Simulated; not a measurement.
Run on SiO2 (I-42d, 6 atoms in the cell): zone-centre phonon calculation.

Method: LDA (PW92), default PAW files made with PBE (plane waves).

```
SiO2
1.0
   -2.46986     2.46986     3.64470
    2.46986    -2.46986     3.64470
    2.46986     2.46986    -3.64470
Si O
2 4
Cartesian
  0.00000   0.00000   0.00000
  0.00000   2.46986   1.82235
  0.47812   1.23493   0.91118
 -1.23493   1.99174   2.73353
 -0.47812   3.70479   0.91118
  1.23493   2.94797   2.73353
```

Reference input (self-consistent single point, DFT, LDA (PW92), plane waves, default PAW files made with PBE): basis.ecutwfc = 420 eV; kpoints.mp_grid.grid = 7 7 7; hamiltonian.xc = lda; hamiltonian.pseudopotentials = {kind: paw} (the program's default PAW files); scf.occupations.method = fixed. This run's input differs from it in these lines:

```diff
@@ -22,6 +22,7 @@
   occupations: { method: fixed }
-output:
-  forces: true
-  eigenvalues: true
-  stress: true
+  convergence: { dr2_threshold: 1.0e-03 eV }
+phonons:
+  method: dfpt
+  dielectric: true
+  rigid_motions: translations
```

The program printed (abridged):

```
SCF iter   1: F=—  HF=-3445.404951 eV  |F-HF|=—  |Δ(HF+E_count)|=         —  Δρ=1.17e-2  dr2=1.09e-1  ethr=1.77e-3  ⟨swp⟩=5.0  Hψ=19203  notcnv=0  defer=619
all-band conjugate gradients solve this SCF's bands
preconditioner: auto → none
SCF iter   2: F=—  HF=-3445.378396 eV  |F-HF|=—  |Δ(HF+E_count)|=   2.66e-2  Δρ=5.76e-3  dr2=1.40e-2  ethr=3.39e-4  ⟨swp⟩=2.0  Hψ=7521  notcnv=0  defer=672
SCF iter   3: F=—  HF=-3445.373583 eV  |F-HF|=—  |Δ(HF+E_count)|=   4.81e-3  Δρ=1.38e-3  dr2=6.00e-4  ethr=4.38e-5  ⟨swp⟩=2.0  Hψ=5899  notcnv=0  defer=684
SCF iter   4: F=—  HF=-3445.373348 eV  |F-HF|=—  |Δ(HF+E_count)|=   2.35e-4  Δρ=1.20e-4  dr2=1.07e-5  ethr=1.87e-6  ⟨swp⟩=3.0  Hψ=6547  notcnv=0  defer=688
iter 5 did not close the SCF: its close was put off for the readings that it lacked (scf_convergence_deferred on its scf_iter line)
SCF iter   5: F=-3445.373346 eV  HF=-3445.373346 eV  |F-HF|=4.44e-8  |Δ(HF+E_count)|=   2.40e-6  Δρ=2.15e-5  dr2=1.75e-7  ethr=3.36e-8  ⟨swp⟩=2.6  Hψ=6323  notcnv=0  defer=688
SCF iter   6: F=-3445.373346 eV  HF=-3445.373346 eV  |F-HF|=2.52e-9  |Δ(HF+E_count)|=   1.72e-8  Δρ=2.06e-6  dr2=3.27e-9  ethr=5.46e-10  ⟨swp⟩=15.5  Hψ=36059  notcnv=0
SCF 1 converged in 6 iterations: F = -3445.373346 eV  dr2 = 3.27e-9
DFPT response loops at Γ: preconditioner auto → none (the input reference at scf.mixing.eps_inf says where Resta's filter doesn't serve); β = 0.50 …
Free energy (F): -3445.373346 eV
Internal energy: -3445.373346 eV  (E = F + TS)
E sigma→0 (E₀):  -3445.373346 eV
Fermi energy:    0.522444 eV
--- Phonons (Γ-DFPT): 5 representative perturbations + reference, on 172 of 343 k-points (Σ response iterations 15) ---
  k mesh reduced under 1 symmetry operation, with k and −k counted as one. Each operation leaves every solved perturbation unchanged …
  ASR residual: 1.803e-3 → 0.000e0 eV/Å²; symmetrization residual: 8.812e-5 eV/Å²
   [... lines left out ...]
  k-mesh period / interband length: 35.3 Å / 1.01 Å = 34.90 at k = (0.0000, 0.0000, 0.0000), direct gap 5.744 eV — 14 or more, which is no proof of convergence
   [... lines left out ...]
        132.96      1             0.0722
        134.64      1             0.0245
        325.61      1             0.0000
   [... 12 lines left out ...]
  optical modes at Γ + LO–TO along q̂ = [0.0000, 0.0000, 1.0000]:
      ω (cm⁻¹)  modes    IR ((D/Å)²/amu)
        132.96      2             0.1444
        325.61      1             0.0000
        357.36      1             0.0000
   [... 8 lines left out ...]
```

The run converged in 6 iterations.  The full log also holds: “iter 5 did not close the SCF: its close was put off for the readings that it lacked (scf_convergence_deferred on its scf_iter line)”.

Summary of the result:
Free energy E − TS (on the zero of these files): -3445.3733 eV
Top of the valence band (on the code's own zero): 0.52 eV
Gap on the k-point mesh: 5.74 eV
Zone-centre frequencies (cm⁻¹; negative means imaginary): 0, 0, 0, 133, 133, 326, 357, 413, 426, 446, 446, 766, 780, 780, 1081, 1091, 1091, 1123
ε∞ at this k-point mesh, which may be far from converged in small-gap cells (xx, yy, zz): 2.24, 2.24, 2.25
Born charges at this mesh (mean of the diagonal, e): Si 3.34, Si 3.34, O -1.67, O -1.67, O -1.67, O -1.67

The starting cell comes from a database of computed structures (which also holds hypothetical and non-ambient phases and stackings), without a prior relaxation at this level. Its lattice was rescaled by up to half a per cent. The frequencies listed for the zone centre hold no LO-TO term.

Cost on one core of a shared machine: roughly 3 min.

Keys are those of the program.
